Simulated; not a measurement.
# PBE against PBEsol: GaCo, isotropic strain −1.54 %

Start from GaCo in the CsCl type structure (space group Pm-3m, No. 221; a = 2.882 Å; not spin-polarised; relaxed with 0.1 eV smearing).

(Cell as relaxed with PBE.)

Levels (PAW): PBE (420 eV, no SOC); PBEsol (420 eV, no SOC).

Each level relaxes its own structure.

```json
[
 {"base": "volume per atom", "PBE": "11.97 Å³", "PBEsol": "11.46 Å³"},
 {"base": "lattice parameter a", "PBE": "288.2 pm", "PBEsol": "284.1 pm"},
 {"base": "band gap", "PBE": "zero", "PBEsol": "zero"}
]
```

Now apply this change: the cell is scaled by 0.9846 in all directions; the atoms relax in the strained cell.

| quantity | PBE | PBEsol |
|---|---|---|
| energy relative to the base (free energy F) | +15 meV/atom | +16 meV/atom |
| band gap | zero | zero |
| pressure | 9.1 GPa | 10.4 GPa |

PBE's energy relative to the base lies 1.3 meV/atom below PBEsol's; PBE's pressure lies 1.23 GPa below PBEsol's; the two agree on the band gap. Neither level is exact; PBEsol is the comparison here, not a measurement.

Stability against distortions was not tested. Starting moments died away, wholly or in part, for the base; another magnetic solution may exist. The final runs are not spin-polarised.
